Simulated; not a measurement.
## CoP: pressure series

The reference is CoP (space group Pnma, No. 62; a = 5.000 Å, b = 3.235 Å, c = 5.469 Å; non-magnetic).

Cell and atoms are relaxed at each pressure.

Computed with PBEsol, spin-orbit coupling left out.

| pressure (GPa) | volume per atom (Å³/atom) |
|---|---|
| -2 | 11.159 |
| -1 | 11.107 |
| 0 | 11.056 |
| 0.3 | ? |
| 0.7 | 11.022 |
| 1.5 | 10.983 |
| 5 | 10.820 |
| 7.5 | 10.712 |
| 10 | 10.610 |

**Question.** Fit the third-order Birch–Murnaghan form P(V) = (3B₀/2)[(V₀/V)^(7/3) − (V₀/V)^(5/3)]·[1 + (3/4)(B₀′ − 4)((V₀/V)^(2/3) − 1)] (squares taken in P) to the rows shown and predict the withheld row.

**Answer.** Least squares on the printed values gives V₀ = 11.056 Å³/atom, B₀ = 221 GPa, B₀′ = 4.6; this predicts 11.041 Å³/atom, and the run gives 11.041 Å³/atom, in agreement.

Load acts through the strain it causes; cell and atoms are relaxed under it. No phonon test of stability was made. Competing high-pressure phases were not computed. Starting moments died away, wholly or in part, for the base; another magnetic solution may exist. The final runs are not spin-polarised.
